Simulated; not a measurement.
Run on CaCl2 (Pnnm, lowered to P2 at the start by one moved Ca atom; 6 atoms in the cell): relaxation of the atoms.

Level of theory: LDA (PW92), default PAW files made with PBE (plane waves).

The change in words: one atom moved by 0.15 angstrom; relax: default → atoms; relax.f_tol: default → 0.001 eV/Å. Reference geometry:
```
CaCl2
1.0
    6.33029     0.00000     0.00000
    0.00000     6.48507     0.00000
    0.00000     0.00000     4.19133
Ca Cl
2 4
Cartesian
  3.16515   3.24253   2.09566
  0.00000   0.00000   0.00000
  4.94959   1.13709   2.09566
  1.38070   5.34798   2.09566
  1.78445   2.10544   0.00000
  4.54585   4.37963   0.00000
```

Reference input (self-consistent single point, DFT, LDA (PW92), plane waves, default PAW files made with PBE): basis.ecutwfc = 30.9 Ry; kpoints.mp_grid.grid = 4 4 6; hamiltonian.xc = lda; hamiltonian.pseudopotentials = {kind: paw} (the program's default PAW files); scf.occupations.method = fixed. This run's input differs from it in these lines:

```diff
@@ -6,3 +6,3 @@
   atoms:
-    - { symbol: Ca, position_ang: [3.165147, 3.242533, 2.095663] }
+    - { symbol: Ca, position_ang: [3.165147, 3.242533, 2.245662] }
     - { symbol: Ca, position_ang: [0.000000, 0.000000, 0.000000] }
@@ -21,2 +21,4 @@
   occupations: { method: fixed }
+relax:
+  f_tol: 0.001
 output:
```

Output (repeated stretches shortened):

```
   [... SCF lines of the steps left out ...]
relax step   1: F+E_penalty+E_count = -7735.82133464 eV  Δ(F+E_penalty+E_count) = +0.000e0 eV  max|allowed force component| = 5.346e-1 eV/Å  Δτ_max = 0.0000 Å  (6 SCF iters, dr2 threshold 1.00e-7 eV, accepted)
relax step   2: F+E_penalty+E_count = -7735.86152010 eV  Δ(F+E_penalty+E_count) = -4.019e-2 eV  max|allowed force component| = 2.330e-1 eV/Å  Δτ_max = 0.0664 Å  (4 SCF iters, dr2 threshold 1.79e-5 eV, accepted)
   [... lines left out ...]
relax step   7: F+E_penalty+E_count = -7735.87488417 eV  Δ(F+E_penalty+E_count) = -8.556e-6 eV  max|allowed force component| = 4.386e-3 eV/Å  Δτ_max = 0.0092 Å  (5 SCF iters, dr2 threshold 1.14e-8 eV, accepted)
relax step   8: F+E_penalty+E_count = -7735.87489566 eV  Δ(F+E_penalty+E_count) = -1.149e-5 eV  max|allowed force component| = 2.625e-4 eV/Å  Δτ_max = 0.0027 Å  (4 SCF iters, dr2 threshold 1.12e-8 eV, accepted)
relax step   9: F+E_penalty+E_count = -7735.87489566 eV  Δ(F+E_penalty+E_count) = -2.119e-10 eV  max|allowed force component| = 2.630e-4 eV/Å  Δτ_max = 0.0000 Å  (2 SCF iters, accepted)
the relaxation is at rest under the 2 symmetry operations that the run kept from its start: a minimum is not shown …
Stability not checked: this state was not tested for a lower state beside it, because too few of the mixer's solves of this state at the end of the SCF gave a …
Free energy (F): -7735.874896 eV
Internal energy: -7735.874896 eV  (E = F + TS)
E sigma→0 (E₀):  -7735.874896 eV
Fermi energy:    1.360860 eV
--- Forces (eV/Å), atoms counted from 1 ---
  atom   1  Ca    -0.00000000     0.00000000    -0.00004885
  atom   2  Ca    -0.00000000     0.00000000     0.00005129
   [... lines left out ...]
    - { symbol: Cl, position: [0.8030410849536774, 0.19255843171436915, 0.5059371451277067] }
    - { symbol: Cl, position: [0.19695891504632243, 0.8074415682856309, 0.5059371451277067] }
    - { symbol: Cl, position: [0.3030555203925688, 0.3074383308915643, 0.005992224216242265] }
    - { symbol: Cl, position: [0.6969444796074311, 0.6925616691084358, 0.005992224216242265] }
```

The run converged. 

Summary of the result:
| Quantity | Value |
|---|---|
| Free energy E − TS (on the zero of these files) | -7735.8749 eV |
| Top of the valence band (on the code's own zero) | 1.36 eV |
| Gap on the k-point mesh | 5.08 eV |
| Pressure | -2.84 GPa |
| Relaxation steps | 9 |

The starting cell comes from a database of computed structures (which also holds hypothetical and non-ambient phases and stackings), without a prior relaxation at this level. Its lattice was rescaled by up to half a per cent. For this run, on top of that: one atom moved by 0.15 angstrom. The program's pressure includes its estimate of the finite-basis (Pulay) stress.

Cost on one core of a shared machine: roughly 2 min.

Keys are those of the program.
